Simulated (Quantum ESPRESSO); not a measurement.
**σxx against uniaxial strain in fluorite-structure HfO2 (space group 225): C11 (Quantum ESPRESSO, PBE)**

```xyz
3
Lattice="0.0000 2.5195 2.5195 2.4817 0.0000 2.5195 2.4817 2.5195 0.0000" Properties=species:S:1:pos:R:3 pbc="T T T"
Hf     0.0000     0.0000     0.0000
O      1.2408     1.2597     1.2597
O      3.7225     3.7792     3.7792
```

Method: PBE, PSlibrary PAW (PBE) pseudopotentials (plane waves; Quantum ESPRESSO 7.5). Settings: ecutwfc = 72 Ry; ecutrho = 432 Ry; occupations = smearing; smearing = fd; degauss = 0.000734986 Ry; potentials = {Hf: Hf.pbe-spn-kjpaw_psl.1.0.0.UPF, O: O.pbe-n-kjpaw_psl.0.1.UPF}; K_POINTS = automatic 12 12 12 0 0 0; conv_thr = 1e-10 Ry; mixing_beta = 0.5. The cell above is the first row's. The rows stretch one cube axis (x) by the strain ε and hold the other two. Stress is positive in tension. In all rows fractional positions and the k mesh are held.

| ε (%) | σxx (GPa) |
|---|---|
| -1.5 | -8.60 |
| -1.0 | -5.55 |
| -0.5 | -2.57 |
| 0.0 | 0.35 |
| 0.5 | 3.21 |
| 1.0 | 6.00 |
| 1.5 | 8.74 |
| 2.0 | ? |

Fit σxx of the 7 rows that show it with a parabola. Least squares gives σxx = 0.350 + 5.7786·ε - 0.1248·ε². Residuals (row less fit): -0.001, 0.003, 0.001, 0.000, 0.002, -0.004, 0.003; standard error 0.003 (degrees of freedom: 4). The slope at ε = 0, 5.7786 GPa per cent, gives C11 ≈ 100 × 5.7786 = 578 GPa, for the static lattice.

### Question
Predict the withheld σxx at ε = 2.0 from the fit, and compare with the calculation.

### Answer
σxx = 0.350 + 5.7786 × 2.0 - 0.1248 × 2.0² = 11.408 GPa. The calculation gives 11.42 GPa, 0.012 GPa above the prediction (0.1 % of the range of σxx in the table). The row lies outside the fitted rows, so this is an extrapolation. From the scatter of the fitted rows alone, a prediction at this place has a standard error of 0.006 GPa, so the miss is 2.1 times that.

Carrying the step between the two nearest rows on in a straight line would have given 11.48, off by 0.06; series whose last step already gives the withheld value aren't shown. The reference cell has the volume at which an earlier scan in this program and functional put its minimum by a fit. This is a high-temperature phase, held here by symmetry. The runs keep the symmetry of the cell, so they don't test it for distortions. The unstrained cell stands at a pressure of -0.35 GPa, and the constants belong to that pressure. By symmetry this strain leaves no force on the atoms; the largest in the rows is 0.000 eV/Å. Spin-orbit coupling is off. Cutoffs and mesh are single choices, not tested for convergence of this quantity. Series with a scatter that would blur these digits, or in which a gap closes, are not shown. Strain series were run only where this level's volume lies within 10 % of a first guess from the measured size.
